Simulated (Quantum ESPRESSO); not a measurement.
## How a calculation on IrW (Pmma, 4 atoms in the cell) responds to its settings

```
IrW
1.0
    4.45200     0.00000     0.00000
    0.00000     2.76000     0.00000
    0.00000     0.00000     4.81100
Ir W
2 2
Cartesian
  1.11300   1.38000   3.20894
  3.33900   1.38000   1.60206
  1.11300   0.00000   0.80344
  3.33900   0.00000   4.00756
```

Base run A: LDA (PZ), GBRV 1.5 ultrasoft (LDA) pseudopotentials run with Quantum ESPRESSO, self-consistent single point.

Its settings: ecutwfc = 40 Ry; ecutrho = 320 Ry; occupations = smearing; smearing = marzari-vanderbilt; degauss = 0.0147 Ry; potentials = {Ir: ir_lda_v1.2.uspp.F.UPF, W: w_lda_v1.2.uspp.F.UPF}; K_POINTS = automatic 5 8 5 0 0 0; conv_thr = 1e-11 Ry.

The starting cell comes from a database of published, mostly measured structures (it also holds non-ambient and calculated ones), without a prior relaxation at this level. Spin polarisation is off. In the base run, with a pressure of about -10 GPa the cell is away from its equilibrium volume at this level.

```csv
run,change,pressure (GPa),largest force (eV/Å)
A,base,-9.80,0.907
B,"pseudopotentials: {Ir: ir_lda_v1.2.uspp.F.UPF, W: w_lda_v1.2.uspp.F.UPF} → {Ir: ir_pbesol_v1.2.uspp.F.UPF, W: w_pbesol_v1.2.uspp.F.UPF} [PBEsol]",-4.21,0.899
C,"pseudopotentials: {Ir: ir_lda_v1.2.uspp.F.UPF, W: w_lda_v1.2.uspp.F.UPF} → {Ir: ir_pbe_v1.2.uspp.F.UPF, W: w_pbe_v1.2.uspp.F.UPF}; input_dft: default → rpbe [RPBE]",9.95,0.908
D,"pseudopotentials: {Ir: ir_lda_v1.2.uspp.F.UPF, W: w_lda_v1.2.uspp.F.UPF} → {Ir: ir_pbe_v1.2.uspp.F.UPF, W: w_pbe_v1.2.uspp.F.UPF}; input_dft: default → revpbe [revPBE]",8.86,0.908
E,"pseudopotentials: {Ir: ir_lda_v1.2.uspp.F.UPF, W: w_lda_v1.2.uspp.F.UPF} → {Ir: ir_pbe_v1.2.uspp.F.UPF, W: w_pbe_v1.2.uspp.F.UPF}; input_dft: default → blyp [BLYP]",20.25,0.956
F,"pseudopotentials: {Ir: ir_lda_v1.2.uspp.F.UPF, W: w_lda_v1.2.uspp.F.UPF} → {Ir: ir_pbe_v1.2.uspp.F.UPF, W: w_pbe_v1.2.uspp.F.UPF}; input_dft: default → wc [Wu-Cohen GGA]",-1.29,0.904
G,"pseudopotentials: {Ir: ir_lda_v1.2.uspp.F.UPF, W: w_lda_v1.2.uspp.F.UPF} → {Ir: ir_pbe_v1.2.uspp.F.UPF, W: w_pbe_v1.2.uspp.F.UPF}; input_dft: default → pw91 [PW91]",6.91,0.918
H,"pseudopotentials: {Ir: ir_lda_v1.2.uspp.F.UPF, W: w_lda_v1.2.uspp.F.UPF} → {Ir: ir_pbe_v1.2.uspp.F.UPF, W: w_pbe_v1.2.uspp.F.UPF}; input_dft: default → vdw-df2 [vdW-DF2]",27.25,0.938
I,"pseudopotentials: {Ir: ir_lda_v1.2.uspp.F.UPF, W: w_lda_v1.2.uspp.F.UPF} → {Ir: ir_pbe_v1.2.uspp.F.UPF, W: w_pbe_v1.2.uspp.F.UPF}; input_dft: default → vdw-df-cx [vdW-DF-cx]",-2.77,0.906
J,"pseudopotentials: {Ir: ir_lda_v1.2.uspp.F.UPF, W: w_lda_v1.2.uspp.F.UPF} → {Ir: ir_pbe_v1.2.uspp.F.UPF, W: w_pbe_v1.2.uspp.F.UPF}; input_dft: default → rvv10 [rVV10]",13.47,0.894
```

Run F against A: The pressure goes from -9.80 to -1.29 GPa and the largest force moves little (0.907 to 0.904 eV/Å).

Run D against A: The pressure goes from -9.80 to 8.86 GPa and the largest force moves little (0.907 to 0.908 eV/Å).
